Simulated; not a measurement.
Band offset of Si/AlP (110) on Si by the potential line-up, from a (110) superlattice of 7 layers of Si and 7 of AlP (both in the zinc blende type), in-plane lattice that of Si strained by +1 %; the cell holds Si14Al7P7. Offsets are the edge of AlP less that of Si.

Methods: PBE (plane waves to 420 eV, PAW); HSE06 (plane waves to 420 eV, PAW). Geometries and values that name no level are of the first. No spin–orbit coupling; PBE gaps are too small against experiment. Its k-point mesh 6×5×1, Fermi–Dirac width 0.01 eV. HSE06 ran on meshes of its own (4×3×1, 5×4×5); its edges and gaps are taken over the mesh and over extra points off it, mostly where PBE has its edges.

```tsv
quantity (eV)	Si	AlP
valence edge over the bulk's mean potential (HSE06)	4.265	2.177
conduction edge over the same (HSE06)	5.363	4.477
```

In the superlattice the mean electrostatic potential energy in AlP lies +0.975 eV against that in Si (PBE).

Question: Work out the offsets.

Answer: Valence: 2.177 − (4.265) + (+0.975) = -1.11 eV. Conduction: 4.477 − (5.363) + (+0.975) = +0.09 eV.
